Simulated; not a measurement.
Levels about the gap of amorphous hafnia (Hf₁₆O₃₂) (48 atoms in a cell of 669 Å³, 8.36 g/cm³; zone centre alone, so wide bands show as single levels with stretches between that a denser mesh fills), at the geometry that PBE relaxed, where it gives -2.1 GPa on a denser mesh. The participation number counts the atoms over which a state spreads; weights are charges in smoothed Voronoi cells. The levels come from a single point, so bond lengths are those of that geometry. Method of the levels: PBE, scalar-relativistic without spin-orbit coupling. Sampling: the zone centre alone; Fermi-Dirac width 0.02 eV; no spin polarisation. At PBE the levels at the filled edge of the gap are localised (band-tail or defect states).

It comes from a melt-quench run on a machine-learned potential (CHGNet), relaxed afterwards by DFT. O atoms were pushed apart under 1.9 Å during the dynamics, to hinder bonds among them. The hot cell started wider than the set density and was brought back towards it in steps. It is the lowest in DFT energy of 4 quenches. It is a model cell: composition and starting density were chosen by hand, and all elements were melted together. No dispersion term was used. Its density started from a set value of 8.36 and ended at 8.36 g/cm³. Cooling (nominally 240 K/ps over its main leg) ran many orders faster than in experiment, which tends to leave more defects and strain. Values belong to this one cell and scatter from quench to quench. The volume was held where the preparation left it, at a PBE pressure of -2.1 GPa (tension). Stress components on the final sampling reach 4.1 GPa.

```tsv
E - E(highest filled), eV	filling	participation number	largest on	weight O	weight Hf
-0.44	filled	18.6	O, 3 neighbours	0.95	0.05
-0.42	filled	16.6	O, 3 neighbours	0.95	0.05
-0.36	filled	17.6	O, 3 neighbours	0.94	0.06
-0.31	filled	19.3	O, 3 neighbours	0.95	0.05
-0.29	filled	10.0	O, 4 neighbours	0.94	0.06
-0.17	filled	10.8	O, 3 neighbours	0.95	0.05
0.00	filled	4.1	O, 3 neighbours	0.95	0.05
3.92	empty	17.9	Hf, 5 neighbours	0.49	0.51
4.23	empty	19.6	Hf, 6 neighbours	0.37	0.63
4.35	empty	19.4	Hf, 6 neighbours	0.43	0.57
4.54	empty	26.5	Hf, 6 neighbours	0.38	0.62
4.60	empty	29.4	Hf, 6 neighbours	0.44	0.56
4.74	empty	19.7	Hf, 7 neighbours	0.35	0.65
4.78	empty	18.8	Hf, 6 neighbours	0.37	0.63
```

Most localised among these is the filled level at +0.00 eV, on a O atom, which has 3 neighbours (Hf 2.11 Å, Hf 2.12 Å, Hf 2.30 Å).
